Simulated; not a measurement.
MgSe with two functionals, tensor shear ε_yz = −2.62 %

Base system: MgSe in the wurtzite structure (space group P6_3mc, No. 186; a = 4.257 Å, c = 6.864 Å; a cell from a computed database, its experimental status unchecked). Axes: x lies along a and z along c of the hexagonal cell.

(Cell as relaxed with PBE.)

Levels (PAW, earlier PAW set): PBE (420 eV, no spin-orbit coupling); r2SCAN (500 eV, no SOC).

Each level relaxes its own structure.

```json
[
 {"base": "volume per atom", "PBE": "26.93 Å³", "r2SCAN": "26.31 Å³"},
 {"base": "lattice parameter a", "PBE": "4.257 Å", "r2SCAN": "4.223 Å"},
 {"base": "band gap", "PBE": "2.55 eV", "r2SCAN": "3.35 eV"}
]
```

Now apply this change: a pure shear with ε_yz = ε_zy = -0.0262; the atoms relax in the strained cell.

```json
[
 {"quantity": "band gap", "PBE": "2.46 eV", "r2SCAN": "?"},
 {"quantity": "valence-band top at Γ (three highest levels, from the VBM)", "PBE": "0.00, -0.15, -0.22 eV", "r2SCAN": "?"},
 {"quantity": "stress (xx, yy, zz, yz, xz, xy; compression positive)", "PBE": "(0.00, -0.09, 0.03, 0.77, 0.00, 0.00) GPa", "r2SCAN": "?"}
]
```

Problem. Predict the r2SCAN column.

Solution. 
- band gap, r2SCAN: 3.25 eV
- valence-band top at Γ (three highest levels, from the VBM), r2SCAN: 0.00, -0.15, -0.23 eV
- stress (xx, yy, zz, yz, xz, xy; compression positive), r2SCAN: (0.00, -0.10, 0.04, 0.84, 0.00, 0.00) GPa

PBE's band gap lies 0.79 eV below r2SCAN's. Neither level is exact; r2SCAN is the comparison here, not a measurement.

No phonon test of stability was made. This is not the structure that MgSe has at room temperature and ambient pressure.
